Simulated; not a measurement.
Input and output of a self-consistent single point for InSb (R3m, 2 atoms in the cell) (unnamed code).

Computed with LDA (PW92), harder PAW files (source: dft) made with PBE (plane waves; the unnamed code).

```xyz
2
Lattice="0.0000 3.2303 3.2303 3.2303 0.0000 3.2303 3.2303 3.2303 0.0000" Properties=species:S:1:pos:R:3 pbc="T T T"
In     0.0289     0.0289     0.0289
Sb     1.6151     1.6151     1.6151
```

Reference input (self-consistent single point, DFT, LDA (PW92), plane waves, default PAW files made with PBE): basis.ecutwfc = 30.9 Ry; kpoints.mp_grid.grid = 7 7 7; hamiltonian.xc = lda; hamiltonian.pseudopotentials = {kind: paw} (the program's default PAW files); scf.occupations.method = fermi_dirac; scf.occupations.width = 0.0007 Ry. This run's input differs from it in these lines:

Unnamed-code input:
```diff
@@ -9,3 +9,3 @@
 basis:
-  ecutwfc: 30.9 Ry
+  ecutwfc: 36.4 Ry
 kpoints:
@@ -17,2 +17,3 @@
     kind: paw
+    source: dft
 scf:
```

The program printed (abridged):

```
SCF iter   1: F=—  HF=-17936.253208 eV  |F-HF|=—  |Δ(HF+E_count)|=         —  Δρ=2.62e-2  dr2=4.39e-1  ethr=3.10e-3  ⟨swp⟩=6.0  Hψ=5025  notcnv=0
all-band conjugate gradients solve this SCF's bands
preconditioner: auto → Kerker (q_TF=auto, 2.521 Å⁻¹)
SCF iter   2: F=—  HF=-17936.144646 eV  |F-HF|=—  |Δ(HF+E_count)|=   1.09e-1  Δρ=1.50e-2  dr2=1.73e-1  ethr=1.05e-3  ⟨swp⟩=2.7  Hψ=2095  notcnv=0  defer=41
   [... lines left out ...]
SCF iter   5: F=—  HF=-17936.085280 eV  |F-HF|=—  |Δ(HF+E_count)|=   2.04e-4  Δρ=8.22e-4  dr2=4.79e-4  ethr=1.09e-5  ⟨swp⟩=2.9  Hψ=1954  notcnv=0  defer=43
SCF iter   6: F=—  HF=-17936.085290 eV  |F-HF|=—  |Δ(HF+E_count)|=   9.28e-6  Δρ=2.57e-4  dr2=2.76e-5  ethr=1.14e-6  ⟨swp⟩=2.4  Hψ=1669  notcnv=0  defer=43
SCF iter   7: F=—  HF=-17936.085304 eV  |F-HF|=—  |Δ(HF+E_count)|=   1.44e-5  Δρ=6.12e-5  dr2=1.46e-6  ethr=6.56e-8  ⟨swp⟩=2.0  Hψ=1722  notcnv=0  defer=43
SCF iter   8: F=-17936.085305 eV  HF=-17936.085305 eV  |F-HF|=4.28e-8  |Δ(HF+E_count)|=   5.99e-7  Δρ=1.10e-5  dr2=5.98e-8  ethr=2.38e-10  ⟨swp⟩=9.0  Hψ=5366  notcnv=0
SCF 1 converged in 8 iterations: F = -17936.085305 eV  dr2 = 5.98e-8
Free energy (F): -17936.085305 eV
Internal energy: -17936.085228 eV  (E = F + TS)
E sigma→0 (E₀):  -17936.085266 eV
Entropy (-TS):   -0.000077 eV (-0.038 meV/atom)
Fermi energy:    8.773636 eV
--- Forces (eV/Å), atoms counted from 1 ---
  atom   1  In    -0.21086121    -0.21086121    -0.21086121
  atom   2  Sb     0.21086859     0.21086859     0.21086859
--- Stress (GPa, compression-positive) ---
       -0.164204       0.551502       0.551502
        0.551502      -0.164204       0.551502
        0.551502       0.551502      -0.164204
  P = ⅓ Tr σ = -0.1642 GPa (-1.642 kbar)
  The stress holds the Pulay correction. Without it, at fixed plane waves, as pw.x and ABINIT print it: P = -5.1890 GPa
```

The run converged in 8 iterations. Against the reference run the pressure stays at -0.16 GPa and the largest force stays at 0.365 eV/Å.

The starting cell has typed, rounded lattice constants, without a prior relaxation at this level. Its lattice was rescaled by up to half a per cent. One atom was moved a little off its site on purpose. The unnamed code's pressure includes its estimate of the finite-basis (Pulay) stress. Without the estimate this run gives -5.19 GPa. The cutoff lies below the one recommended for these files. The run gives no clean gap (levels at the Fermi energy touch, overlap or are partly filled at this smearing), which alone does not show that the compound is a metal.
